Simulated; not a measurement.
The boundary is one mirror-built cell; no search for the lowest one was made.

System: mirror twin boundary on (111) in NbC (Fm-3m), on a plane of C, the half below it mirrored, in-plane lattice of the filed cell; relaxed on a coarser mesh with the in-plane cell held.

Zero-bias coherent transport, averaged over 0.1 eV about the Fermi level.

Values are means of three energies within 0.05 eV of the Fermi level, on a potential converged at a Fermi-Dirac width of 0.05 eV. Resistances leave out the leads' Sharvin resistance. Spin-orbit coupling is left out.

Task: Predict the specific resistance of the junction and the share of channels that pass from PBE.

Result: AR = 1.3 × 10⁻¹⁵ Ω m²; 41 % of the channels of the narrower lead pass.
